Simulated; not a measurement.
How far PBE-D3(BJ) and r2SCAN+rVV10 part for MoSe2, holes 2.0×10^21 cm⁻³

The parent structure is MoSe2 (space group P6_3/mmc, No. 194; a = 3.277 Å, c = 12.731 Å; layered, stacked along the Cartesian z axis).

(Cell as relaxed with PBE-D3(BJ).)

Levels (PAW, earlier PAW set): PBE-D3(BJ) (420 eV, scalar-relativistic without spin-orbit coupling); r2SCAN+rVV10 (500 eV, no spin-orbit coupling).

Each level relaxes its own structure.

```
base                 PBE-D3(BJ)  r2SCAN+rVV10
-------------------  ----------  ------------
volume per atom        19.73 Å³      20.64 Å³
lattice parameter a     3.277 Å       3.305 Å
band gap                0.74 eV       0.99 eV
```

One thing is altered: holes 2.0×10^21 cm⁻³, on a uniform background at fixed cell.

```csv
quantity,PBE-D3(BJ),r2SCAN+rVV10
gap character,"indirect, Γ → k = (0.188, 0.188, 0) in the run's primitive reciprocal basis","indirect, Γ → k = (0.188, 0.188, 0) in the run's primitive reciprocal basis"
Fermi level relative to the doped band's edge (positive inside the band; to 0.05 eV),+0.40 eV,+0.45 eV
gap between the host's bands,0.77 eV,1.00 eV
shift of the gap caused by the change,+0.03 eV,+0.02 eV
```

PBE-D3(BJ)'s gap between the host's bands lies 0.239 eV below r2SCAN+rVV10's; the two agree on the gap character. Neither level is exact; r2SCAN+rVV10 is the comparison here, not a measurement.

Carriers are added with a uniform compensating background; total energy and stress of such cells depend on the potential's zero and are not compared; many-body gap narrowing is missing at this level. Whether these cells are dynamically stable was not tested.
